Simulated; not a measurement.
# Step by step: energy of one form of MgB6 over another

Consider the energy of one form of MgB6 over another. The value is E(A) − E(B), in meV per atom.

A: MgB6 (P4mm), 7 atoms in the cell; this is a structure built by hand that this text hasn't matched to a measured one.
```
CELL_PARAMETERS angstrom
      4.14569     0.00000     0.00000
      0.00000     4.14569     0.00000
      0.00000     0.00000     4.21954
ATOMIC_POSITIONS crystal
  Mg 0.00000 0.00000 0.22945
  B  0.50000 0.50000 0.16998
  B  0.50000 0.50000 0.77080
  B  0.20423 0.50000 0.47575
  B  0.79577 0.50000 0.47575
  B  0.50000 0.20423 0.47575
  B  0.50000 0.79577 0.47575
```

B: MgB6 (Pm-3m), 7 atoms in the cell; this is a structure built by hand that this text hasn't matched to a measured one.
```
CELL_PARAMETERS angstrom
      4.11026     0.00000     0.00000
      0.00000     4.11026     0.00000
      0.00000     0.00000     4.11026
ATOMIC_POSITIONS crystal
  Mg 0.00000 0.00000 0.00000
  B  0.20086 0.50000 0.50000
  B  0.79914 0.50000 0.50000
  B  0.50000 0.20086 0.50000
  B  0.50000 0.79914 0.50000
  B  0.50000 0.50000 0.20086
  B  0.50000 0.50000 0.79914
```

Method: PAW, neutral cells at 0 K with nuclei at rest, on structures from PBE. The program runs with its default PAW set. Other levels take these structures. The lattices are those relaxed with PBE, so at other levels the solids can be strained, which adds to the spread. A dispersion term (D3(BJ), or D4 for r2SCAN) was computed beside these levels and is taken off wherever the name lacks it. No phonons were computed, so the higher form may be unstable once its symmetry is let go.

Total energies of the cells in eV, at zero smearing width. They compare only within one column; the weights balance every element.

```json
[
 {"cell": "A: MgB6 (P4mm)", "atoms": "7", "weight": "+1", "PBE": "-2859.64980", "PBEsol": "-2828.18865"},
 {"cell": "B: MgB6 (Pm-3m)", "atoms": "7", "weight": "−1", "PBE": "-2859.29207", "PBEsol": "-2827.87882"}
]
```

PBE: (-2859.64980) − (-2859.29207) = -0.358 eV; dividing by 7 atoms gives -51 meV/atom.

PBEsol: (-2828.18865) − (-2827.87882) = -0.310 eV; dividing by 7 atoms gives -44 meV/atom.

What follows from the PBE value: Against the thermal energy at 300 K, k_BT = 25.9 meV, the difference of 51.1 meV per atom is 2.0 k_BT. To turn the order at 1000 K, where k_BT = 86.2 meV, the higher one would need 0.59 k_B per atom more entropy.
